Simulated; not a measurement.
Take LiCl in the rock salt structure (space group Fm-3m, No. 225; a = 5.150 Å) as the base. Axes: x, y, z lie along the cube axes.

One thing is altered: tensile biaxial strain of 0.83 % in the plane normal to [111], as in epitaxy on a mismatched substrate; the out-of-plane cell vector and the atoms relax.

Method: PBE (plane waves to 420 eV, PAW, without spin-orbit coupling).

Q: Give the band edges at the high-symmetry points of the new zone, measured from its valence-band maximum.

A: 
| point | valence edge (eV) | conduction edge (eV) |
|---|---|---|
| Γ | 0.00 | 6.14 |
| T | -0.33 | 6.62 |
| H₂ | -1.07 | 9.34 |
| H₀ | -1.07 | 9.34 |
| L | -0.26 | 6.69 |
| S₀ | -0.81 | 8.00 |
| S₂ | -0.81 | 8.00 |
| F | -1.07 | 7.72 |

The gap is 6.14 eV, direct at Γ.

Stability against distortions was not tested. k-point labels follow each cell's own Brillouin zone.

The program is a quantum-chemistry and plane-wave code.
